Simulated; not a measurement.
## Response to strain in BN

The parent structure is BN (space group P6_3/mmc, No. 194; a = 2.5064 Å, c = 6.6147 Å; layered, stacked along the Cartesian z axis). Axes: x lies along a and z along c of the hexagonal cell.

Strains are applied to the cell and any free atomic positions relax.

Method: PBE-D3(BJ) (PAW; 420 eV plane waves; without spin-orbit coupling).

Candidates:
(a) uniaxial strain ε_xx = −0.60 %
(b) uniaxial strain ε_xx = −3.00 %
(c) uniaxial strain ε_xx = −1.80 %

For the base:

| Quantity | Result |
|---|---|
| Band gap | 4.24 eV |

Order them by band gap, highest first.

(a) uniaxial strain ε_xx = −0.60 % (4.23 eV), (c) uniaxial strain ε_xx = −1.80 % (4.21 eV), (b) uniaxial strain ε_xx = −3.00 % (4.18 eV)

Whether these cells are dynamically stable was not tested.
